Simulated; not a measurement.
**Pressure series in TiN**

The parent structure is TiN in the rock salt structure (space group Fm-3m, No. 225).

```
TiN
1.0
    0.00000     2.11625     2.11625
    2.11625     0.00000     2.11625
    2.11625     2.11625     0.00000
N Ti
1 1
Cartesian
  0.00000   0.00000   0.00000
  2.11625   2.11625   2.11625
```

Cell and atoms are relaxed at each pressure.

All numbers come from an electronic-structure code, r2SCAN, PAW, cutoff 500 eV, scalar-relativistic without spin-orbit coupling.

Notes on the quantities. enthalpy: H = E + PV relative to the base's energy.

| change | shortest interatomic distance | density | enthalpy |
|---|---|---|---|
| base | 2.116 Å | 5.42 g/cm³ | – |
| pressure −2 GPa | 2.121 Å | 5.38 g/cm³ | -0.12 eV/atom |
| pressure −1 GPa | 2.119 Å | 5.40 g/cm³ | -0.06 eV/atom |
| pressure 0.9 GPa | 2.114 Å | 5.44 g/cm³ | +0.05 eV/atom |
| pressure 2.1 GPa | 2.111 Å | 5.46 g/cm³ | +0.12 eV/atom |
| pressure 4.5 GPa | 2.106 Å | 5.50 g/cm³ | +0.26 eV/atom |
| pressure 9 GPa | 2.096 Å | 5.58 g/cm³ | +0.52 eV/atom |
| pressure 15 GPa | 2.084 Å | 5.68 g/cm³ | +0.87 eV/atom |
| pressure 22.5 GPa | 2.070 Å | 5.79 g/cm³ | +1.29 eV/atom |
| pressure 30 GPa | 2.057 Å | 5.90 g/cm³ | +1.70 eV/atom |

Load acts through the strain it causes; cell and atoms are relaxed under it. No phonon test of stability was made. Competing high-pressure phases were not computed. All final runs are without spin polarisation. An odd electron count without spin: TiN.
